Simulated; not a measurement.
# What biaxial strain +2.50 %, plane normal [001], relaxed out of plane does to CaSe

The reference is CaSe in the rock salt structure (space group Fm-3m, No. 225; a = 5.958 Å). Axes: x, y, z lie along the cube axes.

Modification: tensile biaxial strain of 2.50 % in the plane normal to [001], as in epitaxy on a mismatched substrate; the out-of-plane cell vector and the atoms relax.

Calculations: DFT with PBE, PAW potentials and a 420 eV plane-wave cutoff, no SOC. Γ-centred 10×10×10 mesh, Fermi–Dirac width 0.05 eV.

Volume per atom: 27.52 Å³ (base 26.44 Å³)
Space group: I4/mmm (No. 139) (base Fm-3m (No. 225))
Shortest interatomic distance: 2.952 Å (base 2.979 Å)
Energy relative to the base (free energy F): +11 meV/atom
Pressure (mean of the normal stresses, compression positive): -1.65 GPa (base 0.00 GPa)
Band gap: 2.16 eV (base 2.08 eV)
Gap character: indirect, Γ → M
Electron mass: 1.4 mₑ along k, 0.31 mₑ across (at X) (base 1.4 mₑ along k, 0.29 mₑ across (at X))
Out-of-plane strain: -0.90 %
Ratio −ε⊥/ε∥: 0.36
Mean in-plane stress (compression positive): -2.5 GPa

Masses are band curvatures over ±0.01 Å⁻¹ around the edge. Along k means along the line from Γ to the band edge. No phonon test of stability was made. k-point labels follow each cell's own Brillouin zone.
